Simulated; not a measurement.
**Ti with two functionals, strain tensor (xx, yy, zz, yz, xz, xy) = (+0.24, +0.93, −0.57, +0.27, −0.29, −0.59) %**

Consider Ti (space group P6/mmm, No. 191; a = 4.5810 Å, c = 2.8322 Å; a cell from a computed database, its experimental status unchecked; relaxed with 0.1 eV smearing). Axes: x lies along a and z along c of the hexagonal cell.

(Cell as relaxed with PBE.)

Levels (PAW, earlier PAW set): PBE (420 eV, no spin-orbit coupling); r2SCAN (500 eV, spin-orbit coupling left out).

Each level relaxes its own structure.

```
base                      PBE    r2SCAN
-------------------  --------  --------
volume per atom      17.16 Å³  17.03 Å³
lattice parameter a   4.581 Å   4.568 Å
band gap                 zero      zero
```

Now apply this change: the symmetric strain tensor [0.0024 -0.0059 -0.0029; -0.0059 0.0093 0.0027; -0.0029 0.0027 -0.0057]; the atoms relax in the strained cell.

```json
[
 {"quantity": "energy relative to the base (free energy F)", "PBE": "+1.7 meV/atom", "r2SCAN": "…"},
 {"quantity": "stress (xx, yy, zz, yz, xz, xy; compression positive)", "PBE": "(-0.9, -1.7, 0.8, -0.3, 0.3, 0.6) GPa", "r2SCAN": "…"},
 {"quantity": "shortest interatomic distance", "PBE": "2.642 Å", "r2SCAN": "…"}
]
```

Problem. What does r2SCAN give?

Solution. 
- energy relative to the base (free energy F), r2SCAN: +1.9 meV/atom
- stress (xx, yy, zz, yz, xz, xy; compression positive), r2SCAN: (-1.0, -1.8, 0.9, -0.3, 0.4, 0.7) GPa
- shortest interatomic distance, r2SCAN: 2.634 Å

PBE's shortest interatomic distance lies 0.0085 Å above r2SCAN's (0.3 %). Neither level is exact; r2SCAN is the comparison here, not a measurement.

No phonon test of stability was made. The final runs are not spin-polarised. This is not the structure that Ti has at room temperature and ambient pressure.
